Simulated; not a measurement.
Start of a relaxation of BAs-ML on BAs-ML (BAs-ML a predicted or substrate-bound sheet, here free):

```xyz
28
Lattice="8.9295 0.0000 0.0000 -4.4648 7.7332 0.0000 0.0000 0.0000 21.5000" Properties=species:S:1:pos:R:3 pbc="T T T"
B      0.6378     1.8412     9.0000
B      0.0000     5.1555     9.0000
B      3.8269     0.7365     9.0000
B      3.1891     4.0507     9.0000
B      2.5513     7.3649     9.0000
B      6.3782     2.9460     9.0000
B     -3.1891     6.2602     9.0000
As     1.9135     0.3683     9.0000
As     1.2756     3.6825     9.0000
As     0.6378     6.9967     9.0000
As     4.4648     2.5777     9.0000
As     3.8269     5.8920     9.0000
As     7.6539     1.4730     9.0000
As    -1.9135     4.7872     9.0000
B      5.7404     4.0507    12.5000
B      3.1891     6.2602    12.5000
B     -0.6378     1.8412    12.5000
B      0.0000     5.1555    12.5000
B     -2.5513     7.3649    12.5000
B      2.5513     2.9460    12.5000
B      5.1026     0.7365    12.5000
As     5.1026     5.8920    12.5000
As     7.0160     0.3683    12.5000
As    -1.2756     3.6825    12.5000
As    -0.6378     6.9967    12.5000
As     1.2756     1.4730    12.5000
As     1.9135     4.7872    12.5000
As     4.4648     2.5777    12.5000
```

These are PBE+D3(BJ) (plane waves to 420 eV, PAW) values and carry that method's errors. No spin–orbit coupling. Its k-point mesh 6×6×1, Fermi–Dirac width 0.01 eV. A dipole correction is on.

Held fixed: the whole cell; free forces relaxed under 0.012 eV/Å.

### Question
What does it relax into, and how much energy is released?

### Answer
The energy falls by 0.212 eV, and the end has space group P312, which the start had and the run cannot lower; the largest move of an atom within the cell is 0.182 Å (As28).

```xyz
28
Lattice="8.9295 0.0000 0.0000 -4.4648 7.7332 0.0000 0.0000 0.0000 21.5000" Properties=species:S:1:pos:R:3 pbc="T T T"
B      0.6367     1.8414     8.8222
B      0.0000     5.1555     8.8407
B      3.8270     0.7364     8.8245
B      3.1890     4.0507     8.8245
B      2.5517     7.3639     8.8222
B      6.3783     2.9461     8.8245
B     -3.1884     6.2611     8.8222
As     1.9150     0.3692     8.8222
As     1.2739     3.6808     8.8659
As     0.6401     6.9960     8.8659
As     4.4648     2.5777     8.8184
As     3.8270     5.8901     8.8222
As     7.6522     1.4738     8.8222
As    -1.9140     4.7895     8.8659
B      5.7405     4.0507    12.6755
B      3.1884     6.2611    12.6778
B     -0.6367     1.8414    12.6778
B      0.0000     5.1555    12.6593
B     -2.5517     7.3639    12.6778
B      2.5513     2.9461    12.6755
B      5.1025     0.7364    12.6755
As     5.1025     5.8901    12.6778
As     7.0145     0.3692    12.6778
As    -1.2739     3.6808    12.6341
As    -0.6401     6.9960    12.6341
As     1.2773     1.4738    12.6778
As     1.9140     4.7895    12.6341
As     4.4648     2.5777    12.6816
```
